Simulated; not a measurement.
PbI₂ (R-3m, No. 166) was calculated with r²SCAN0 (PAW).

Input file:

Input:
```yaml
crystal:
  lattice:
    - [2.2704581985, 1.3108494899, 7.1485294034]
    - [-2.2704581985, 1.3108494899, 7.1485294034]
    - [0.0, -2.6216994663, 7.1485293142]
  atoms:
    - { symbol: Pb, position: [0.0, 0.0, 0.0] }
    - { symbol: I, position: [0.7534861963, 0.7534861963, 0.7534861963] }
    - { symbol: I, position: [0.2465138037, 0.2465138037, 0.2465138037] }
basis:
  ecutwfc: 520
  ecutrho_ratio: 4
  xc_grid: 3
kpoints:
  mp_grid: { grid: [6, 6, 6] }
hamiltonian:
  xc: r2scan0
  dispersion: none
  pseudopotentials: { paw: { folder: ./paw }, kind: paw }
scf:
  occupations: { method: fermi_dirac, width: 0.01 }
  convergence: { dr2_threshold: 0.0000000003 }
output:
  forces: true
  stress: true
  eigenvalues: true
```

From the output:

```
WARN output.stress: scf.exx.energy_threshold = 1e-6 eV is looser than the 3e-8 eV advised for a stress under a hybrid functional (1e-8 eV for each atom of the …
Crystal: 3 atoms, lattice volume = 127.654 Å³
Basis set: ecut = 520 eV, 3471 PW (Γ), FFT grids on a1−a3, a2−a3, a3, exchange–correlation on 108×108×180 points (27 copies of the dense FFT grid, shifted against one another)
Bands: 29, of which v1, the nominal top of the filled ones, is band 24 counted from 1 (23 counted from 0)
Symmetry: 12 space group operations
Space group: R-3m (ITA 166), of the structure as read, at distance tolerance 5.0e-5 Å
k-points: 32 of 216
Initial density: superposition of atomic densities (chi_scale 0.1, normalization cell, long waves kept (reshape's long-wave potential 0.07 eV rms))
Functional: x = r2scan, c = r2scan; τ floored in thin density (d = 2e-4 eV/Å³), warm-up for x = 0.75 r2scan + 0.25 exact, c = r2scan; τ floored in thin density (d = 2e-4 eV/Å³)
SCF iter   1: F=—  HF=-26981.358324 eV  |F-HF|=—  |Δ(HF+E_count)|=         —  Δρ=1.38e-2  dr2=2.61e-1  dr2_τ=3.90e-3
SCF iter   2: F=—  HF=-26981.408737 eV  |F-HF|=—  |Δ(HF+E_count)|=   5.04e-2  Δρ=6.40e-3  dr2=9.17e-2  dr2_τ=1.97e-3
  ...
Crystal: 3 atoms, lattice volume = 127.654 Å³
Initial density: handed on by an earlier stage of this run
Functional: x = 0.75 r2scan + 0.25 exact, c = r2scan; τ floored in thin density (d = 2e-4 eV/Å³)
Crystal: 3 atoms, lattice volume = 127.654 Å³
SCF 3 converged in 6 iterations: F = -26979.072556 eV  dr2 = 1.16e-10
Crystal: 3 atoms, lattice volume = 127.654 Å³
SCF iter   1: F=—  HF=-26979.072556 eV  |F-HF|=—  |Δ(HF+E_count)|=         —  Δρ=6.92e-7  dr2=4.79e-10  dr2_τ=2.26e-11
SCF iter   2: F=-26979.072556 eV  HF=-26979.072556 eV  |F-HF|=2.55e-11  |Δ(HF+E_count)|=  1.67e-10  Δρ=2.48e-7  dr2=7.54e-11  dr2_τ=3.97e-12
SCF 4 converged in 2 iterations: F = -26979.072556 eV  dr2 = 7.54e-11
Free energy (F): -26979.072556 eV
Internal energy: -26979.072556 eV  (E = F + TS)
E sigma→0 (E₀):  -26979.072556 eV
Fermi energy:    5.994727 eV
--- Forces (eV/Å), atoms counted from 1 ---
  atom   1  Pb     0.00000000     0.00000000     0.00000000
  atom   2  I      0.00000000    -0.00000000     0.05993114
  atom   3  I      0.00000000     0.00000000    -0.05993114
--- Stress (GPa, compression-positive) ---
        0.955522       0.000000       0.000000
        0.000000       0.955522       0.000000
        0.000000       0.000000       0.745246
  P = ⅓ Tr σ = 0.8854 GPa (8.854 kbar)
```

The PAW data were made under PBE.

Note: the cell comes from a level without a dispersion term, which matters for the spacing of layers, chains or molecules. Note: cell and atoms aren't relaxed at this level (largest force component 0.06 eV/Å, pressure 0.9 GPa).

The result took roughly 8 core-minutes.
